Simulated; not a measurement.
Base system: ZnO in the wurtzite structure (space group P6_3mc, No. 186; a = 3.279 Å, c = 5.294 Å). Axes: x lies along a and z along c of the hexagonal cell.

Structures relaxed with PBE, without spin-orbit coupling.

Base:

Simulated powder pattern, Co Kα, λ = 1.79026 Å (kinematic, ideal powder, no thermal factors, no anomalous dispersion; the 10 strongest lines at most, above 2 %, up to 2θ = 90°):

| 2θ (°) | I/Imax (%) | hkl |
|---|---|---|
| 36.74 | 51 | (100) |
| 39.53 | 39 | (002) |
| 41.91 | 100 | (101) |
| 55.07 | 22 | (102) |
| 66.17 | 34 | (110) |
| 73.34 | 34 | (103) |
| 78.15 | 5.1 | (200) |
| 79.91 | 29 | (112) |
| 81.48 | 15 | (201) |
| 85.12 | 2.7 | (004) |

After one change:

Simulated powder pattern, Co Kα, λ = 1.79026 Å (kinematic, ideal powder, no thermal factors, no anomalous dispersion; the 10 strongest lines at most, above 2 %, up to 2θ = 90°):

```csv
2θ (°),I/Imax (%)
36.74,25
37.27,52
39.53,60
41.91,53
42.38,100
55.45,23
66.52,35
73.34,18
73.67,34
80.23,29
```

Question: Which of these changes matches the shifts?
A. uniaxial strain ε_xx = −0.60 %
B. uniaxial strain ε_xx = −1.80 %
C. uniaxial strain ε_xx = −3.00 %
D. uniaxial strain ε_xx = −2.40 %

Answer: B, uniaxial strain ε_xx = −1.80 %. Its volume per atom is 12.10 Å³ against 12.33 Å³, and its space group is Cmc2_1 (No. 36).

Whether these cells are dynamically stable was not tested.
